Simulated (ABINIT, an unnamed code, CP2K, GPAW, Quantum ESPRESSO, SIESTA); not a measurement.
## Mg2Pd (I4/mmm, 3 atoms in the cell) computed with different codes at matched settings

Self-consistent single point.

```
Mg2Pd
1.0
   -1.60804     1.60804     5.00282
    1.60804    -1.60804     5.00282
    1.60804     1.60804    -5.00282
Mg Pd
2 1
Direct
  0.64722   0.64722   0.00000
  0.35278   0.35278   0.00000
  0.00000   0.00000   0.00000
```

All programs got the same cell, k-point mesh and kind of occupations (in the unnamed code's words: kpoints.mp_grid.grid = 12 12 12; scf.occupations.method = fermi_dirac; scf.occupations.width = 0.1 eV); potentials, basis and cutoffs are each program's usual ones.

```json
[
 {"code": "CP2K", "model": "LDA (Pade form), GPW, DZVP-MOLOPT-SR-GTH basis, GTH-PADE potentials (GTH_POTENTIALS)", "pressure (GPa)": "-1.77", "largest force (eV/Å)": "0.018", "k-points": "868", "cutoff": "grid 1000 Ry"},
 {"code": "GPAW", "model": "LDA (Perdew-Wang 92), GPAW PAW datasets LDA (gpaw-data 1.0.1)", "pressure (GPa)": "-1.81", "largest force (eV/Å)": "0.136", "k-points": "163", "cutoff": "800 eV"},
 {"code": "unnamed code", "model": "LDA (PW92), PAW files made with PBE", "pressure (GPa)": "-1.95", "largest force (eV/Å)": "0.141", "k-points": "163", "cutoff": "default"},
 {"code": "SIESTA", "model": "LDA PW92, numerical atomic orbitals DZP, PseudoDojo LDA standard norm-conserving potentials (rewritten from UPF to PSML)", "pressure (GPa)": "-0.99", "largest force (eV/Å)": "0.098", "k-points": "948", "cutoff": "grid 400 Ry"},
 {"code": "Quantum ESPRESSO", "model": "LDA (PZ), GBRV 1.5 ultrasoft (LDA) pseudopotentials", "pressure (GPa)": "-1.97", "largest force (eV/Å)": "0.140", "k-points": "163", "cutoff": "40 Ry"},
 {"code": "ABINIT", "model": "LDA (PW92), PAW (JTH v2.0 LDA PAW)", "pressure (GPa)": "-1.74", "largest force (eV/Å)": "0.127", "k-points": "163", "cutoff": "24 Ha"}
]
```

The spread over the programs that give each value: pressure within 0.98 GPa; largest force within 0.123 eV/Å.

The starting cell comes from a database of computed structures (which also holds hypothetical and non-ambient phases and stackings), without a prior relaxation at this level. Its lattice was rescaled by a random factor within 2.5 % of one. On the unnamed code's run: Spin polarisation is off.

Q: Why do the programs differ, and what cannot be compared?

A: Differences of this kind can come from the potentials, where these differ, and from what each basis and cutoff leave unconverged. The valence holds different numbers of electrons (CP2K 38, GPAW 36, the unnamed code 38, SIESTA 38, Quantum ESPRESSO 36, ABINIT 38). The zero of total energies and Fermi levels follows the potentials and each program's conventions, so they are not compared here. CP2K and SIESTA use small atom-centred bases, whose incompleteness enters pressures, forces and empty levels differently from a plane-wave cutoff. The unnamed code's pressure is given at a fixed set of plane waves, as the other plane-wave codes print theirs. The same LDA comes in different parametrisations, which differ slightly. The programs reduce the same mesh by symmetry to different extents, which changes the work and not the result. In the force vectors, CP2K (by 0.120) lies more than 0.08 eV/Å from the median of the plane-wave programs.

Left out of this page: FLEUR (not drawn, or without a comparable value).

Keys are those of the unnamed code.
